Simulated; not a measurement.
Start from V₂O₃ in the corundum structure (space group R-3c, No. 167; a = 4.775 Å, c = 14.229 Å (hexagonal axes); ferromagnetic).

Method: DFT with PBEsol, PAW potentials and a 420 eV plane-wave cutoff, no SOC.

Before the change:

```
Property    Value
--------  -------
Pressure  0.0 GPa
Band gap     zero
```

The change: every lattice vector is shortened by 0.76 %, atoms relaxed at fixed cell.

What does the calculation give for the pressure after the change?

The pressure (mean of the normal stresses, compression positive) goes from zero to 6.1 GPa.

Estimate the effect on the energy relative to the base.

The energy grows by 4.0 meV/atom.

How does this affect the band gap?

The band gap is still zero.

Other magnetic orders, which the real material may have, were not ruled out. The cells carry an imposed strain or load. Stability against distortions was not tested. No Hubbard U is applied, and correlation can decide whether such a compound is a metal. The base started in P-1 and relaxed to R-3c at this level.
